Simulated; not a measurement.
# SiC, element substitutions

The parent structure is SiC in the wurtzite structure (space group P6_3mc, No. 186).

```cif
data_C2Si2
_chemical_formula_sum 'Si2 C2'
_space_group_name_H-M_alt 'P63mc'
_space_group_IT_number 186
_space_group_name_Hall 'P 6c -2c'
_cell_length_a 3.07590
_cell_length_b 3.07590
_cell_length_c 5.04769
_cell_angle_alpha 90.000
_cell_angle_beta 90.000
_cell_angle_gamma 120.000
loop_
_atom_site_label
_atom_site_type_symbol
_atom_site_symmetry_multiplicity
_atom_site_Wyckoff_symbol
_atom_site_fract_x
_atom_site_fract_y
_atom_site_fract_z
_atom_site_occupancy
Si1 Si 2 b 0.66667 0.33333 0.00051 1
C1 C 2 b 0.33333 0.66667 0.12469 1
```

Each row replaces one element on all its sites; cell and atoms are relaxed.

Levels (PAW): PBEsol (420 eV, no SOC); r2SCAN (500 eV, no SOC).

Pressures by level, all at the geometries relaxed with PBEsol:

```tsv
case	PBEsol	r2SCAN
base	0.0 GPa	-0.1 GPa
Si → Al	0.0 GPa	0.0 GPa
Si → Pt	0.0 GPa	[?]
```

Q: Complete the table.

A: 
- Si → Pt, r2SCAN: 4.3 GPa

Single points use the geometry relaxed with PBEsol. Their cutoffs differ, which shifts pressures a little. No phonon test of stability was made. As relaxed here, AlC and PtC are hypothetical phases, not in the database extracts checked. All final runs are without spin polarisation. AlC (to P6_3/mmc) changed shape or symmetry markedly on relaxing and may have left the parent's structure type.
